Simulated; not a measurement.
PbI2 (R-3m), r2SCAN+D4 with spin-orbit coupling, rigid bands run with an electronic-structure code: N_v = 2.47e19 cm⁻³ at 300 K and a hole conductivity mass of 1.17 mₑ along y (a = (2.30, 1.33, 7.17) Å; b = (-2.30, 1.33, 7.17) Å; c = (0.00, -2.65, 7.17) Å).

Question: For 1e16 holes per cm³ at 300 K, place the Fermi level, estimate the Seebeck coefficient of a parabolic band with constant τ, and give mobility and conductivity for τ = 10 fs.

Answer: The level lies k_BT ln(N_v/p) = 0.202 eV above the valence-band maximum. S ≈ +(k_B/e)[ln(N_v/p) + 5/2] = 889 μV/K, against 909 μV/K from the full bands (mean over directions). μ = eτ/m = 15.0 cm²/(V·s) and σ = peμ = 0.0241 S/cm. τ is assumed, not computed.

Band transport and this doping are assumed; polarons and phonon drag are left out. Geometry: cell and atoms relaxed with r2SCAN+D4.

Formula and space group known from diffraction (Crystallography Open Database), not checked to be the room-temperature form: PbI2 (R-3m).
